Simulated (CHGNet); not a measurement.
# Rutile ZnF2

Calculation: the machine-learned potential CHGNet-r²SCAN (trained on r²SCAN data).

Cell: relaxed at this level.

```json
{
  "lattice_constant_a": "4.706 Å",
  "c axis length": "3.135 Å"
}
```

Measured, for comparison: lattice constant a 4.704 Å, lattice parameter c 3.134 Å (room temperature, no zero-point or thermal correction; as tabulated in Kurzydłowski et al. (2020), arXiv:1912.01850). Computed (rounded) less measured: lattice constant a 0.0 %, lattice parameter c 0.0 %.

A machine-learned potential is trained on density-functional data: it inherits that level's misses and adds fitting errors of its own.
